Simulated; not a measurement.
Bond-angle distributions (per cent of the angles at each element, bins of 10°) of a relaxed model of amorphous germanium selenide (Ge24Se36) at 4.72 g/cm³. Method: PBE-D3(BJ), scalar-relativistic without spin-orbit coupling, PAW (unnamed code default set, large-core Se) (plane waves to 420 eV).

A CHGNet melt-quench gave the starting glass, which DFT then relaxed. The hot cell started wider than the set density and was brought back towards it in steps. It is the lowest in DFT energy of 4 quenches. It is a model cell: composition and starting density were chosen by hand, and all elements were melted together. The geometry includes D3(BJ) dispersion. A short ab initio anneal came between quench and relaxation. Its density started from a set value of 4.19 and ended at 4.72 g/cm³. Cooling (nominally 120 K/ps over its main leg) ran many orders faster than in experiment, which tends to leave more defects and strain. One small periodic cell is one sample of the glass; other quenches scatter about these values. Volume and shape were free in the relaxation. On a 2×2×2 Γ-centred mesh force components of up to 0.16 eV/Å stay, since the relaxation ran on one k-point at (1/4, 1/4, 1/4).

Neighbours within Ge-Ge 2.85 Å, Ge-Se 2.94 Å, Se-Se 2.76 Å count as bonded.

| angle (°) | at Ge | at Se |
|---|---|---|
| 50-60 | 0 | 0 |
| 60-70 | 0 | 0 |
| 70-80 | 3 | 13 |
| 80-90 | 16 | 31 |
| 90-100 | 22 | 29 |
| 100-110 | 23 | 13 |
| 110-120 | 23 | 6 |
| 120-130 | 8 | 2 |
| 130-140 | 1 | 5 |
| 140-150 | 2 | 0 |
| 150-160 | 1 | 2 |
| 160-170 | 1 | 0 |
| 170-180 | 1 | 0 |

They go with these counts of neighbours within the cut-offs, cation contacts included: Ge mean 3.7, most often 4; Se mean 2.4, most often 2.
